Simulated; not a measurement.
# Polytypes of Ir

Each stacking of close-packed layers was relaxed in full (another structure type may lie lower); h and c name layers with hexagonal and cubic neighbours, and n counts the layers along c. The k-point meshes leave errors of the order of half a meV per atom in these differences.

Calculation: PBE (plane waves to 420 eV, PAW). Scalar-relativistic, without spin–orbit coupling.

```tsv
polytype (h, c layers)	hexagonality (%)	space group	a (Å)	c/(n a)	E − E(3C), PBE (meV/atom)
7H (hcccchc)	29	P-3m1	2.739	0.8161	+20
18R (hcccch)	33	R-3m	2.739	0.8165	+25
5H (hccch)	40	P-3m1	2.740	0.8161	+29
15R (hcchc)	40	R-3m	2.740	0.8158	+28
12R (hcch)	50	R-3m	2.740	0.8159	+35
6H (hchhhc)	67	P-6m2	2.742	?	+49
9R (hch)	67	R-3m	2.741	0.8159	+49
```

Question: What belongs in the gaps?

Answer: 
- 6H (hchhhc), c/(n a): 0.8152
